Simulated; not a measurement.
Lattice parameter c of TiS₂ (P-3m1, No. 164, 9 atoms in the computed cell, which stacks three layers; c is given per layer, a third of that cell's length; start mp-2156) at several levels of theory

No measured value is used here.

```json
[
 {"level (code)": "LDA", "value (Å)": "?"},
 {"level (code)": "PBE", "value (Å)": "6.586"},
 {"level (code)": "PBEsol", "value (Å)": "5.637"},
 {"level (code)": "PBE-D3(BJ)", "value (Å)": "5.523"},
 {"level (code)": "PBE-D4", "value (Å)": "5.632"}
]
```

Problem. What belongs in the gaps?

Solution. 
- LDA, value (Å): 5.438

LDA, PBE, PBEsol, PBE-D3(BJ), PBE-D4: the relaxation could not lower the start's symmetry, so the cell can be a saddle point above a distorted one. The program's density-functional and Hartree–Fock values are scalar-relativistic unless marked +SOC, with PAW data made under PBE.

A start named mp-… is a Materials Project structure, which need not be a measured phase.
